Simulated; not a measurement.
Take ZrS₂ in the CdI2 type structure (space group P-3m1, No. 164; layered, stacked along the Cartesian z axis) as the base.

```
CELL_PARAMETERS angstrom
      3.57808     0.00000     0.00000
     -1.78904     3.09871     0.00000
      0.00000     0.00000     5.54013
ATOMIC_POSITIONS crystal
  Zr 0.00000 0.00000 0.00000
  S  0.33333 0.66667 0.26473
  S  0.66667 0.33333 0.73527
```

Cartesian axes are those of the cell as printed.

Method: PBEsol-D3(BJ), without spin-orbit coupling.

Strains are applied to the cell and any free atomic positions relax.

One change was made to it. Results:

The band gap increases by 0.06 eV to 0.35 eV; the smallest direct gap goes up by 0.05 eV, from 1.22 eV to 1.27 eV; the valence-band top at Γ (three highest levels, from the VBM) changes from 0.00, -0.35, -0.35 eV to 0.00, -0.29, -0.29 eV.

Name the change that was made.
A) uniaxial strain ε_zz = −1.50 %
B) uniaxial strain ε_zz = +3.00 %
C) uniaxial strain ε_zz = +1.00 %
D) uniaxial strain ε_zz = −1.00 %

C, uniaxial strain ε_zz = +1.00 %. For comparison, the band gap in the other runs: uniaxial strain ε_zz = −1.00 % gives 0.23 eV; uniaxial strain ε_zz = −1.50 % gives 0.21 eV; uniaxial strain ε_zz = +3.00 % gives 0.48 eV.

Whether these cells are dynamically stable was not tested. The zero or small gap of ZrS2 can change with the level of theory.
